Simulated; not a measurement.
Consider Mg3Sb2 (space group P-3m1, No. 164).

```yaml
crystal:
  lattice:
    - [4.59592, 0.00000, 0.00000]
    - [-2.29796, 3.98019, 0.00000]
    - [0.00000, 0.00000, 7.27176]
  atoms:
    - { symbol: Sb, position: [0.33333, 0.66667, 0.22580] }
    - { symbol: Sb, position: [0.66667, 0.33333, 0.77420] }
    - { symbol: Mg, position: [0.00000, 0.00000, 0.00000] }
    - { symbol: Mg, position: [0.33333, 0.66667, 0.63235] }
    - { symbol: Mg, position: [0.66667, 0.33333, 0.36765] }
```

Cartesian axes are those of the cell as printed.

The values are results of PBE, without spin-orbit coupling, earlier PAW set, not measurements.

The change: every lattice vector is stretched by 0.65 %, atoms relaxed at fixed cell.

Problem. Predict the stress tensor and what it implies for the stiffness.

Solution. Stress of the strained cell less that of the base (GPa, compression positive):
```
  -0.81    0.00    0.00
   0.00   -0.81    0.00
   0.00    0.00   -0.73
```

Then B = −ΔP/(ΔV/V₀) with ΔV/V₀ = 0.0196 gives secant stiffness values (nonlinear terms included at this strain): B (at held cell shape, above the free-shape value) ≈ 40 GPa.

Whether these cells are dynamically stable was not tested.
